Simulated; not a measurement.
Start of a relaxation of cubic SrTiO3 (1 1 0) on silicon (1 1 0) (film strained to the substrate, started from cuts of the bulks and a machine-learned relaxation; slabs Si16 and Sr4Ti4O10, which can lie off the formulas), prepared with a machine-learned potential:

```yaml
crystal:
  lattice:
    - [3.86787, 0.00000, 0.00250]
    - [3.86787, 5.47000, 0.00531]
    - [0.66193, 0.46957, 26.86546]
  atoms:
    - { symbol: Si, position: [0.24583, 0.49456, 0.11837] }
    - { symbol: Si, position: [0.49594, 0.74480, 0.11587] }
    - { symbol: Si, position: [0.27115, 0.98477, 0.04232] }
    - { symbol: Si, position: [0.52929, 0.21862, 0.05342] }
    - { symbol: Si, position: [0.22454, 0.48322, 0.26126] }
    - { symbol: Si, position: [0.47499, 0.73281, 0.26092] }
    - { symbol: Si, position: [0.23421, 0.98913, 0.18898] }
    - { symbol: Si, position: [0.48406, 0.23906, 0.18971] }
    - { symbol: Si, position: [0.21329, 0.46851, 0.40459] }
    - { symbol: Si, position: [0.46358, 0.71837, 0.40458] }
    - { symbol: Si, position: [0.21822, 0.97587, 0.33284] }
    - { symbol: Si, position: [0.46850, 0.22556, 0.33290] }
    - { symbol: Si, position: [0.21711, 0.45359, 0.54839] }
    - { symbol: Si, position: [0.48687, 0.69510, 0.54637] }
    - { symbol: Si, position: [0.21280, 0.96019, 0.47655] }
    - { symbol: Si, position: [0.46220, 0.20960, 0.47627] }
    - { symbol: Sr, position: [0.67295, 0.22216, 0.64725] }
    - { symbol: Ti, position: [0.65918, 0.72902, 0.64029] }
    - { symbol: O, position: [0.12074, 0.75981, 0.64388] }
    - { symbol: Sr, position: [0.14116, 0.72997, 0.74787] }
    - { symbol: Ti, position: [0.14508, 0.22601, 0.74618] }
    - { symbol: O, position: [0.40558, 0.97127, 0.69487] }
    - { symbol: O, position: [0.91776, 0.46216, 0.68552] }
    - { symbol: O, position: [0.63313, 0.23777, 0.74540] }
    - { symbol: Sr, position: [0.63222, 0.22231, 0.84959] }
    - { symbol: Ti, position: [0.63566, 0.71853, 0.85146] }
    - { symbol: O, position: [0.87737, 0.48537, 0.79654] }
    - { symbol: O, position: [0.37596, 0.98652, 0.80043] }
    - { symbol: O, position: [0.13034, 0.72366, 0.85113] }
    - { symbol: Sr, position: [0.13026, 0.70405, 0.95185] }
    - { symbol: Ti, position: [0.13365, 0.20238, 0.95619] }
    - { symbol: O, position: [0.39037, 0.95401, 0.90859] }
    - { symbol: O, position: [0.87551, 0.46829, 0.90491] }
    - { symbol: O, position: [0.61156, 0.22441, 0.94975] }
```

The numbers are results of PBE (plane waves to 420 eV, PAW), not measurements. No spin–orbit coupling; the runs are not spin-polarised. Its k-point mesh 7×4×1, Fermi–Dirac width 0.05 eV.

Held fixed: cell quantities a, b, gamma; free forces relaxed under 0.04 eV/Å.

What does it relax into, and how much energy is released?

The energy falls by 0.643 eV, and the end has space group P1.

```yaml
crystal:
  lattice:
    - [3.86731, -0.00016, -0.06593]
    - [3.86705, 5.46976, -0.09476]
    - [0.18655, 0.31406, 26.89921]
  atoms:
    - { symbol: Si, position: [0.11527, 0.54159, 0.11748] }
    - { symbol: Si, position: [0.36780, 0.79144, 0.11776] }
    - { symbol: Si, position: [0.11836, 0.03648, 0.04538] }
    - { symbol: Si, position: [0.34472, 0.29703, 0.04543] }
    - { symbol: Si, position: [0.13269, 0.53670, 0.26155] }
    - { symbol: Si, position: [0.38178, 0.78761, 0.26186] }
    - { symbol: Si, position: [0.12501, 0.03892, 0.18973] }
    - { symbol: Si, position: [0.37374, 0.29006, 0.18954] }
    - { symbol: Si, position: [0.14647, 0.53285, 0.40554] }
    - { symbol: Si, position: [0.39565, 0.78378, 0.40617] }
    - { symbol: Si, position: [0.13939, 0.03492, 0.33393] }
    - { symbol: Si, position: [0.38870, 0.28587, 0.33366] }
    - { symbol: Si, position: [0.17002, 0.52288, 0.54993] }
    - { symbol: Si, position: [0.42099, 0.78376, 0.55032] }
    - { symbol: Si, position: [0.15084, 0.03306, 0.47803] }
    - { symbol: Si, position: [0.39855, 0.28303, 0.47771] }
    - { symbol: Sr, position: [0.72342, 0.15976, 0.64271] }
    - { symbol: Ti, position: [0.72135, 0.66848, 0.64536] }
    - { symbol: O, position: [0.19578, 0.68327, 0.64849] }
    - { symbol: Sr, position: [0.21216, 0.67869, 0.74715] }
    - { symbol: Ti, position: [0.21213, 0.17527, 0.74603] }
    - { symbol: O, position: [0.47967, 0.90919, 0.69545] }
    - { symbol: O, position: [0.98719, 0.38726, 0.68553] }
    - { symbol: O, position: [0.70966, 0.17714, 0.74507] }
    - { symbol: Sr, position: [0.71842, 0.17448, 0.84905] }
    - { symbol: Ti, position: [0.72342, 0.67235, 0.84962] }
    - { symbol: O, position: [0.95318, 0.43983, 0.79441] }
    - { symbol: O, position: [0.44865, 0.94066, 0.80115] }
    - { symbol: O, position: [0.22266, 0.67298, 0.85006] }
    - { symbol: Sr, position: [0.24564, 0.66165, 0.95289] }
    - { symbol: Ti, position: [0.24095, 0.16301, 0.95070] }
    - { symbol: O, position: [0.51732, 0.89289, 0.90819] }
    - { symbol: O, position: [0.97496, 0.41572, 0.90204] }
    - { symbol: O, position: [0.73448, 0.16885, 0.94708] }
```
